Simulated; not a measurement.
# Alloy series in SiO2

Take SiO2 in the rutile structure (space group P4_2/mnm, No. 136; a = 4.1848 Å, c = 2.6684 Å) as the base.

The other end (x = 1) is SiC₂ in the rutile structure (space group P4_2/mnm, No. 136; a hypothetical phase, not in the database extracts checked): 10.02 Å³/atom, gap zero; this end may not be an ambient phase.

C replaces a fraction x of O; each row is one arrangement (x, atoms in the cell, starting space group or random), fully relaxed.

Level of theory: r2SCAN, PAW, 500 eV (no spin-orbit coupling), earlier PAW set.

| C fraction x | volume per atom (Å³/atom) |
|---|---|
| 0 | 7.788 |
| 0.25 (Cmmm, 12 atoms) | 8.560 |
| 0.25 (C2/m, 12 atoms) | 8.471 |
| 0.5 (Pmm2, 12 atoms) | ? |
| 1 | 10.018 |

Problem. Fit V(x) = (1 − x) V(0) + x V(1) − b x(1 − x) with the ends held (b = 0 is Vegard's rule) to the rows shown and predict the withheld row.

Solution. Least squares on the printed values gives b = -0.91 Å³/atom, against 8.903 Å³/atom from the straight line alone (largest residual 0.045 Å³/atom); this predicts 9.130 Å³/atom, and the run gives 9.847 Å³/atom, 0.717 higher.

A trial with spin polarisation found a lower state for one case, which could not be relaxed; the values given are those without spin. Each cell is one ordered arrangement of few atoms, which overstates ordering effects compared with a random alloy. Whether these cells are dynamically stable was not tested. All final runs are without spin polarisation. Under x(C) = 0.5, 12 atoms, Pmm2 the cell changed shape so far that it is another structure. The zero or small gap of Si2CO3 can change with the level of theory.
